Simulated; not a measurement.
One base run on Bi2Te3 (R-3m, 5 atoms in the cell) and variants with one or two settings moved

```
CELL_PARAMETERS angstrom
      2.19979     1.27005    10.70727
     -2.19979     1.27005    10.70727
      0.00000    -2.54010    10.70727
ATOMIC_POSITIONS crystal
  Bi 0.60317 0.60317 0.60317
  Bi 0.39683 0.39683 0.39683
  Te 0.78319 0.78319 0.78319
  Te 0.21681 0.21681 0.21681
  Te 0.00000 0.00000 0.00000
```

Base run A: HSE06 run with an electronic-structure code, self-consistent single point.

Its settings: basis.ecutwfc = 420 eV; kpoints.mp_grid.grid = 3 3 3; hamiltonian.xc = hse06; hamiltonian.pseudopotentials = {kind: paw}, with the files named one by one; scf.occupations.method = gaussian; scf.occupations.width = 0.05 eV.

The starting cell comes from a database of computed structures (which also holds hypothetical and non-ambient phases and stackings), without a prior relaxation at this level. Its lattice was rescaled by a random factor within 2.5 % of one. Spin-orbit coupling is off. The program's pressure includes its estimate of the finite-basis (Pulay) stress.

ΔF is the free energy per atom less that of run A. A dash stands where there is no value to compare (another energy zero or no entropy term, no result, no spin, no clean gap, or a mesh too coarse for one). Absolute energies have different zeros for different potentials, functionals, Hubbard and dispersion terms and are not compared across them.

Run A gave: pressure (GPa) -0.26; largest force (eV/Å) 0.262; gap on the mesh (eV) 1.039.

Runs:
- B: hamiltonian.xc: hse06 → pbe [PBE]
- C: hamiltonian.xc: hse06 → pbe0 [PBE0]
- D: scf.convergence.dr2_threshold: default (1e-07 eV) → 1e-12 eV
- E: scf.mixing.preconditioner: default (the program chose none) → kerker; scf.mixing.q_tf: default → 0.2
- F: scf.mixing.algorithm: default (the program chose MSR1) → broyden; scf.mixing.beta: default → 0.3

Task: What does run C change against A?

Result: The pressure moves little (-0.26 to -0.30 GPa), the largest force goes from 0.262 to 0.290 eV/Å and the gap on the mesh goes from 1.039 to 1.638 eV.

Task: What does run B change against A?

Result: The pressure goes from -0.26 to 1.26 GPa, the largest force goes from 0.262 to 0.062 eV/Å and the gap on the mesh goes from 1.039 to 0.611 eV.

```csv
run,ΔF (meV/atom),pressure (GPa),largest force (eV/Å),gap on the mesh (eV)
A,0.00,-0.26,0.262,1.039
B,–,1.26,0.062,0.611
C,–,-0.30,0.290,1.638
D,0.00,-0.25,0.262,1.039
E,0.00,-0.26,0.262,1.039
F,0.00,-0.26,0.262,1.039
```

Keys are those of the program.
